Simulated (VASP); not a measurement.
CsPbBr3: energy against strain

CsPbBr3 (cubic perovskite, Pm-3m, 43.312 Å³/atom and stress up to 0.03 GPa in the relaxed cell, cube axes along x, y and z) under a strain ε along a cube axis (axis z), the other axes held. PBE in VASP (plane waves, PAW), 480 eV, 6×6×6 Γ-centred mesh, Gaussian smearing 0.05 eV; ions are relaxed, or left where forces stay under 0.02 eV/Å, within the symmetry of each cell. Against the start cell, which lies near the measured one, the relaxed cell differs by 7.1 % in volume; the values below rest on it.

Here s stands for strain and y for E less E0.

| strain (%) | E less E0 (meV/atom) |
|---|---|
| -3.00 | ? |
| -1.50 | 1.31 |
| -0.50 | 0.13 |
| 0.00 | 0.00 |
| 0.50 | 0.16 |
| 1.50 | 1.26 |

Fit y of the 5 rows that show it with a parabola. Least squares gives y = 0.002 - 0.0120·s + 0.5705·s². Residuals (row less fit): 0.006, -0.021, -0.002, 0.021, -0.008; standard error 0.022 (degrees of freedom: 2). Twice the quadratic coefficient over the volume, 2 × 0.5705 meV × 10⁴ × 0.1602 / 43.312 Å³, is the elastic constant C11 = 42.2 ± 0.7 GPa (± standard error of the fit, which holds the terms cut off).

**Question.** Predict the withheld y at s = -3.00 from the fit, and compare with the calculation.

**Answer.** y = 0.002 - 0.0120 × (-3.0) + 0.5705 × (-3.0)² = 5.173 meV/atom. The calculation gives 5.71 meV/atom, 0.537 meV/atom above the prediction (9.4 % of the range of y in the table). The row lies outside the fitted rows, so this is an extrapolation. From the scatter of the fitted rows alone, a prediction at this place has a standard error of 0.086 meV/atom, so the miss is 6.2 times that.

A polynomial of degree 3 through the 10 other runs of the series gives 5.69 there, so most of the miss is curvature that the fit leaves out. The primitive cell can neither tilt nor turn polar against its symmetry, as such crystals can under strain. Spin-orbit coupling is left out, which can shift these values for the heavy elements here. CsPbBr3 is here the ideal cubic form; the compound distorts at low or room temperature. Rows are the converged runs of the series near zero and its far end, less any whose ions stayed unrelaxed beside relaxed ones; series whose fitted rows scatter by over a few per cent of the range, as at a crossing or softening among them, aren't shown in this form. Most that stay on the fit to the last digits aren't either.
